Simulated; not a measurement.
# SrTe (Pm-3m, No. 221, 2 atoms in the cell; start mp-10653; a measured phase of this formula has another space group)

Computed with r²SCAN (PAW).

Settings: plane-wave cutoff 560 eV, 8×8×8 k mesh, Fermi–Dirac smearing 0.01 eV, scalar-relativistic PAW data made under PBE.

Cell (relaxed with PBEsol):

SrTe is modelled in the cubic space group Pm-3m (No. 221), the CsCl type structure, Pearson symbol cP2. Lattice parameters: a = b = c = 4.0147 Å, α = β = γ = 90.00°. Sr on 1a sees 8 Te at 3.477 Å (cubic). Te on 1b is surrounded by 8 Sr at 3.477 Å (cubic). (Neighbours: up to the widest gap in distance over summed covalent radii, below 1.35, at either atom; cation-cation and far metal-metal contacts left out.)

| Item | Result |
|---|---|
| band gap | 0.83 eV |
| Γ–Γ gap | 1.94 eV |

Note: cell and atoms aren't relaxed at this level (pressure 2.0 GPa).

Spin–orbit coupling is not included; with these elements it can move the gap by several tenths of an eV or more.

The computed numbers hold no vibrational or temperature effects.

Cost on a shared machine: roughly 11 core-seconds.

A start named mp-… is a Materials Project structure, which need not be a measured phase.
